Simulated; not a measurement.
Checking a run of the unnamed code on a (101) slab of As2Pt (cut from a parent of space group no. 205; 24 atoms in the cell). The aim is a self-consistent single point with DFT, PBE, plane waves, PAW files.

Cell that was meant: a = 5.8617 Å, b = 8.2898 Å, c = 21.5122 Å, α = 90.00°, β = 90.00°, γ = 90.00°.

Part of the input:

```yaml
crystal:
  lattice:
    - [3.101902, 0.000000, 0.000000]
    - [0.000000, 4.386753, 0.000000]
    - [0.000000, 0.000000, 11.383766]
  atoms:
    - { symbol: As, position: [0.384090, 0.057955, 0.431323] }
    - { symbol: As, position: [0.615910, 0.557955, 0.325397] }
```

Output, abridged:

```
WARN basis.ecutwfc = 420 eV, the default
WARN dft: RAYON_NUM_THREADS=1 ignored (pool sized by the plan → 1); use --threads N
   [... lines left out ...]
Bands: 231, of which v1, the nominal top of the filled ones, is band 192 counted from 1 (191 counted from 0)
Symmetry: 1 space group operations
Space group: P1 (ITA 1), of the structure as read, at distance tolerance 5.4e-5 Å
k-points: 4 of 6 (time reversal used)
Initial density: superposition of atomic densities (neutral atoms: chi_scale 0, normalization atom)
Initial wavefunctions: pseudopotential atomic-orbital guess
Eigensolver: davidson
Functional: x = pbe(κ = 0.804, μ = 0.2195149727645171), c = pbe(β = 0.06672455060314922)
SCF iter   1: F=—  HF=-174310.647331 eV  |F-HF|=—  |Δ(HF+E_count)|=         —  Δρ=4.11e-1  dr2=4.34e2  ethr=3.10e-3  ⟨swp⟩=54.5  Hψ=18327  notcnv=0  defer=16
all-band conjugate gradients solve this SCF's bands
preconditioner: auto → LDOS
SCF iter   2: F=—  HF=-174604.101577 eV  |F-HF|=—  |Δ(HF+E_count)|=    2.93e2  S|Δr|=    0.00e0  Δρ=4.24e-1  dr2=2.26e3  ethr=3.10e-3  ⟨swp⟩=16.2  Hψ=8298  notcnv=0  defer=152  recentre
   [... lines left out ...]
SCF iter  18: F=—  HF=-174409.002424 eV  |F-HF|=—  |Δ(HF+E_count)|=   6.00e-7  S|Δr|=    0.00e0  Δρ=2.55e-5  dr2=7.84e-7  ethr=4.17e-10  ⟨swp⟩=7.0  Hψ=2834  notcnv=0  defer=119
SCF iter  19: F=—  HF=-174409.002424 eV  |F-HF|=—  |Δ(HF+E_count)|=   1.83e-7  S|Δr|=    0.00e0  Δρ=1.44e-5  dr2=2.54e-7  ethr=2.04e-10  ⟨swp⟩=5.8  Hψ=2821  notcnv=0  defer=119
SCF iter  20: F=-174409.002424 eV  HF=-174409.002424 eV  |F-HF|=1.16e-10  |Δ(HF+E_count)|=   2.22e-8  S|Δr|=    0.00e0  Δρ=8.95e-6  dr2=8.58e-8  ethr=2.60e-11  ⟨swp⟩=87.0  Hψ=26411  notcnv=0
SCF 1 converged in 20 iterations: F = -174409.002424 eV  dr2 = 8.58e-8
Stability not checked (fill_not_monotonic)
Free energy (F): -174409.002424 eV
Internal energy: -174408.999828 eV  (E = F + TS)
E sigma→0 (E₀):  -174409.001559 eV
Entropy (-TS):   -0.002596 eV (-0.108 meV/atom)
Fermi energy:    47.014441 eV
--- Forces (eV/Å), atoms counted from 1 ---
  atom   1  As    12.93999085     3.51441317   -19.93365725
  atom   2  As   111.34235772    -0.74836412  -303.40523612
  atom   3  As   -17.12757797   -13.82800965    -2.94016243
   [... lines left out ...]
  atom  24  Pt    -2.05264437    -3.37802885    28.26687587
--- Stress (GPa, compression-positive) ---
     7204.105617       9.679496     -27.718539
        9.679554    6831.909526     -13.004295
      -27.718441     -13.004186    5813.018399
  P = ⅓ Tr σ = 6616.3445 GPa (66163.445 kbar)
  The stress holds the Pulay correction. Without it, at fixed plane waves, as pw.x and ABINIT print it: P = 6552.3959 GPa
```

Q: Can these results be used? Check the input.

A: The run is not sound. The fault is this: lattice multiplied by the bohr radius once too often. 1 bohr is 0.529 Å, so a mix-up scales every length by 1.89 or 0.529 and the volume by 6.75 or 0.148. To fix it, give the lengths in the unit that the key or card expects. The run converged in 20 iterations without an error; against the sound input the free energy goes up by 145 eV/atom and the largest force goes from 1.631 to 484.5 eV/Å.

The sound input it was made from differs as follows (other fixes are possible):
```diff
-    - [3.101902, 0.000000, 0.000000]
-    - [0.000000, 4.386753, 0.000000]
-    - [0.000000, 0.000000, 11.383766]
+    - [5.861746, 0.000000, 0.000000]
+    - [0.000000, 8.289761, 0.000000]
+    - [0.000000, 0.000000, 21.512200]
```

With that input, the run converged in 21 iterations: free energy E − TS (on the zero of these files) -177897.5368 eV; top of the valence band (on the code's own zero) 3.20 eV; gap on the k-point mesh 0.11 eV; pressure averaged over the cell with its vacuum 3.09 GPa; largest force (vector length) 1.631 eV/Å (DFT, PBE, plane waves, PAW files).

On the sound input: the starting cell comes from a database of computed structures (which also holds hypothetical and non-ambient phases and stackings), without a prior relaxation at this level. The slab is cut from that crystal, and its faces are unrelaxed. Its lattice was rescaled in the plane by a random factor within 2.5 % of one. Spin-orbit coupling is off. Spin polarisation is off. The two faces of this cut differ, and no dipole correction was used. Forces in this geometry exceed 1 eV/Å.

Keys are those of the unnamed code.
